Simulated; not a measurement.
Step 1 of the relaxation of Fe on the Hf site in polar orthorhombic HfO2, charge −2: positions (Å) and forces (eV/Å). The numbers are results of PBE, PAW (plane waves to 420 eV), not measurements. 2×2×2 shifted k-points, spin-polarised from a moment of 4 μB. The relaxation began from the geometry relaxed at the charge before, with small random moves.

```
96
Lattice="10.5877 0.0000 0.0000 0.0000 10.1382 0.0000 0.0000 0.0000 10.2024" Properties=species:S:1:pos:R:3:forces:R:3 pbc="T T T"
Fe     0.4336     1.2838     1.5290   -1.0641    0.1633   -1.0817
Hf     2.5866     1.3401     3.8885   -2.4435   -0.4136   -0.9241
Hf     2.7943     3.7482     1.3650   -1.0041   -0.8338    0.2929
Hf     5.1661     3.7231     3.9003   -0.1484   -0.1572   -0.5462
O      0.7318     0.3490     3.0673    0.5977   -2.7274    4.1575
O      0.9682     2.5416     0.1501    1.2001    2.4029   -2.5099
O      1.4976     2.5895     2.5984    1.6872    2.3101    0.9318
O      1.9314     0.3759     0.7300    2.9229   -1.5816   -1.6213
O      3.3725     4.7036     3.1636    0.1889    0.2515    0.2482
O      3.7412     2.4102     0.0993    0.5110   -0.0987   -0.5505
O      4.1362     2.3485     2.6260    0.3788    0.0730    0.1214
O      4.5725     4.7445     0.5973    0.0582    0.0756   -0.0766
Hf     0.1823     1.3547     6.4002    0.4135   -0.3646   -0.6480
Hf     2.4245     1.3943     9.0244   -1.1310   -0.7397    1.6062
Hf     2.8174     3.7155     6.4361   -0.3292   -0.3982   -0.1568
Hf     5.0999     3.7254     8.9765   -0.1577    0.1745    0.3504
O      0.7022     0.3174     8.2183    0.6299    0.9568   -0.7905
O      1.2429     2.7209     5.1380    0.0786    0.2383    0.4837
O      1.4340     2.7485     7.7479   -0.1458    0.0855   -0.3835
O      1.9220     0.3051     5.6404    0.3173   -0.1922    0.6665
O      3.3748     4.7553     8.2187   -0.0461    0.0208   -0.0317
O      3.8778     2.3421     5.1693    0.5009    0.2425    0.4377
O      4.0624     2.3438     7.7229    0.1435    0.0139    0.0171
O      4.5842     4.7232     5.6991    0.0655    0.0094   -0.0107
Hf     0.1811     6.4315     1.3204    0.1608    0.4426    0.0123
Hf     2.4784     6.3972     3.9073   -0.2478    0.2413   -0.5283
Hf     2.8278     8.7851     1.3558   -1.3698    1.2891   -0.2846
Hf     5.1233     8.7648     3.9115   -0.2019   -0.0086   -0.3947
O      0.7689     5.3513     3.0778    0.0640    0.2752   -0.0896
O      1.1841     7.8331     0.1045    0.4037   -0.4529   -0.4856
O      1.4351     7.7826     2.6423    0.1806   -0.4402    0.1310
O      1.9098     5.3861     0.5436    0.1237    0.1631   -0.0328
O      3.3760     9.7745     3.1586    0.7099   -0.3857    0.1407
O      3.8492     7.4024     0.0564    0.0800   -0.0451   -0.1773
O      4.0883     7.3994     2.6090    0.2756   -0.1473    0.2505
O      4.5439     9.8155     0.5810    0.6065   -0.0436   -0.2087
Hf     0.1528     6.3524     6.4451   -0.0368    0.2380   -0.0091
Hf     2.4617     6.4104     8.9643   -0.0707    0.1735    0.4439
Hf     2.8104     8.7778     6.4435   -0.3319    0.6202   -0.0395
Hf     5.1067     8.7861     8.9807   -0.2936    0.1595    0.2342
O      0.7164     5.4089     8.2492    0.0172    0.1822   -0.2735
O      1.1972     7.7479     5.1744    0.0133   -0.2173    0.2906
O      1.4209     7.8094     7.7264    0.2617   -0.2784   -0.1295
O      1.9357     5.3988     5.7013    0.0051    0.0030    0.1262
O      3.3264     9.8037     8.2685    0.1289   -0.0754   -0.1510
O      3.8499     7.4069     5.1645    0.1681   -0.0172    0.0912
O      4.0762     7.4255     7.7017    0.0818   -0.1029   -0.0253
O      4.5679     9.7998     5.7062    0.1958   -0.0025   -0.0550
Hf     5.4494     1.3331     1.3399    0.2852   -0.1788    0.0056
Hf     7.7547     1.2852     3.9116    1.0403    0.5244   -1.3313
Hf     8.1015     3.7099     1.2599    0.4910   -0.7695    1.4388
Hf    10.4293     3.6772     3.7664    0.1839   -1.9942   -0.7624
O      6.0245     0.2804     3.1191   -0.2194   -0.1040    0.0632
O      6.3708     2.6877     0.0607    0.0101    0.1956   -0.2190
O      6.7996     2.6651     2.5998   -0.2888    0.1912    0.0040
O      7.2776     0.3685     0.5697   -0.6576   -0.2569    0.1395
O      8.6897     4.6680     3.1309   -0.3248    0.5716   -0.0025
O      8.9229     2.5976    -0.1341   -0.4215   -0.0727   -1.0284
O      9.5917     2.2604     2.3639   -2.2962    2.5937    1.6355
O      9.8355     4.8693     0.4997   -0.3206   -0.1520   -0.0770
Hf     5.4633     1.3545     6.4452   -0.2697   -0.0756   -0.0853
Hf     7.7198     1.3841     8.9303    1.1308   -0.9434    1.2277
Hf     8.1331     3.7034     6.3796    0.3111   -0.2059   -0.3874
Hf    10.3256     3.7072     8.9635    1.3453   -1.0876    1.3896
O      5.9845     0.3268     8.2248   -0.0098    0.1243   -0.1426
O      6.5243     2.6989     5.1475   -0.0927    0.1722    0.2736
O      6.7164     2.7503     7.6927   -0.2009    0.2559   -0.1365
O      7.2256     0.3352     5.6907   -0.2332   -0.1636    0.4287
O      8.6731     4.7947     8.1283   -0.2601    0.0939   -0.2034
O      9.1908     2.3210     5.0322   -0.2234    0.2376    0.6217
O      9.3720     2.3453     7.6058   -0.2653    0.1059   -0.0303
O      9.8790     4.7076     5.6188   -0.0817    0.2069    0.2515
Hf     5.4637     6.4252     1.3093   -0.1151   -0.0521   -0.0699
Hf     7.7831     6.3675     3.8822    0.0912   -0.1364   -0.2783
Hf     8.0702     8.7882     1.4079    1.4221    2.1313   -1.1139
Hf    10.3799     8.7097     3.9002    1.5256    2.6635   -1.0619
O      6.0405     5.3841     3.1041   -0.0619   -0.0857    0.1299
O      6.4886     7.8176     0.0670   -0.0688   -0.1310   -0.0467
O      6.7411     7.7649     2.6078   -0.2290   -0.2121    0.3917
O      7.2289     5.4227     0.5619   -0.1197    0.2320   -0.1358
O      8.6555     9.7886     3.1809   -0.2097   -0.7344    0.2289
O      9.1562     7.6220     0.0794   -0.2881   -0.7374   -0.3372
O      9.3868     7.3772     2.6158   -0.5047   -0.3193    0.0062
O     10.0404    10.1940     0.7341   -2.6630   -3.8850   -2.2881
Hf     5.4720     6.4038     6.4430    0.0862    0.1212    0.1305
Hf     7.7939     6.4329     8.9904    0.2077    0.3519    0.2782
Hf     8.1196     8.7850     6.4470    0.4558    0.1981    0.2041
Hf    10.4844     8.8171     8.9356   -1.0699    0.8463    2.0954
O      6.0161     5.4289     8.2658   -0.0109   -0.0464   -0.0833
O      6.5134     7.7635     5.1617   -0.0517    0.1378    0.0895
O      6.7480     7.7922     7.7140   -0.1971   -0.0097    0.0755
O      7.2109     5.3832     5.6643   -0.0185   -0.0482    0.0037
O      8.6838     9.8214     8.2606   -0.4191    0.0330   -0.4971
O      9.1419     7.4141     5.1591   -0.1704   -0.3642    0.1754
O      9.3964     7.4395     7.7097   -0.0720   -0.2330   -0.1413
O      9.8813     9.7922     5.6869   -0.2995   -0.0711    0.3530
```

The cell's energy here lies 5.24 eV above the relaxed end, reached after 10 steps.
